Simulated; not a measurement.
A stack in vacuum: SnSe2 (1×1) on PtSe2 (1×1), started at antiparallel, no shift (PtSe2 octahedral (1T); SnSe2 octahedral (1T); with Se of the lower layer towards Se of the upper; facing Se atop Se, which symmetry holds and which is mostly a maximum against sliding; layers strained to one cell).

Values marked by level come from PBE+D3(BJ) (plane waves to 420 eV, PAW); PBE+D3(BJ) with spin-orbit coupling (plane waves to 420 eV, PAW); HSE06 (plane waves to 420 eV, PAW). Geometries and values that name no level are of the first. Values not marked SOC have no spin–orbit coupling. Its k-point mesh 9×9×1, Fermi–Dirac width 0.01 eV. HSE06 ran on meshes of its own (9×9×1); its edges and gaps are taken over the mesh and over extra points off it, mostly where PBE has its edges. A dipole correction is on.

Q: Predict its spacing, binding, gap and band alignment.

A: 
```
Property                                                                                                                                    Result
---------------------------------------------------------------------------------------------------  ---------------------------------------------
gap between facing atomic planes                                                                                                            3.52 Å
step of the vacuum level across the stack (top less bottom)                                                                               -0.02 eV
in-plane strain of SnSe2 against the same sheet relaxed alone                                                                               -3.1 %
interaction energy of the frozen layers                                                                                               -17.4 meV/Å²
interaction energy without the D3 term at this geometry                                                                                +2.8 meV/Å²
PBE gap over the mesh and listed points off it                                                       0.58 eV, indirect (lowest direct gap 1.10 eV)
valence and conduction edges under the vacuum level of the lower face                                                             5.63 and 5.05 eV
HSE06 gap at the same geometry                                                                                                             1.14 eV
PBE+SOC gap at the same geometry                                                                                                           0.43 eV
valence and conduction offsets, upper less lower, from the shift of the potential inside the sheets                             +0.02 and -0.75 eV
pair of offsets from the separate layers' vacuum levels                                                                         +0.04 and -0.73 eV
```
